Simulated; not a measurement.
## Smallest direct gap on the k points sampled of SrSnO3 (I4/mcm, No. 140, 10 atoms in the cell; start mp-12867; a measured phase of this formula has another space group) at several levels of theory

No measured value is used here.

| level (code) | value (eV) | cell (Å³/atom) |
|---|---|---|
| LDA | … | 12.80 |
| PBEsol | 1.91 | 13.20 |
| r²SCAN | 2.59 | 13.24 |
| r²SCAN+rVV10 | 2.69 | 13.12 |
| dielectric-dependent PBEsol hybrid | … | 13.20 |
| HSE06 | 3.56 | 13.20 |
| PBE0 | 4.28 | 13.20 |

**Question.** What belongs in the gaps?

**Answer.** 
- LDA, value (eV): 2.20
- dielectric-dependent PBEsol hybrid, value (eV): 3.95

Computed values are for a static lattice. Levels without +SOC have no spin–orbit coupling; where heavier elements are present it shifts gaps, mostly down, and can invert bands.  Values are at the level's own equilibrium cell; dielectric-dependent PBEsol hybrid at the PBEsol cell; HSE06 at the PBEsol cell; PBE0 at the PBEsol cell. Cutoffs and k meshes differ between the levels. The program's density-functional and Hartree–Fock values are scalar-relativistic unless marked +SOC, with PAW data made under PBE.

A start named mp-… is a Materials Project structure, which need not be a measured phase.
